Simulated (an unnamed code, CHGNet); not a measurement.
For Ti₅Si₃ (P6₃/mcm, No. 193), the machine-learned potential CHGNet 0.3.0 (trained on PBE and PBE+U data) gives:

```
Quantity              Value
------------------  -------
lattice constant a  7.470 Å
c axis length       5.171 Å
```

Task: What does r²SCAN (unnamed code, PAW) give for the same quantities?

Result: 
- lattice constant a: 7.446 Å (shrinks by 0.3 %)
- lattice parameter c: 5.110 Å (decreases by 1.2 %)

Changes are worked out from the printed values.

Unless a cell is named, each level is at its own relaxed cell (CHGNet 0.3.0 15.62, r²SCAN 15.33 Å³/atom).

The crystal itself was run without spin with r²SCAN; a magnetic state was not tried in these runs.

The unnamed code's density-functional and Hartree–Fock values are scalar-relativistic unless marked +SOC, with PAW data made under PBE.
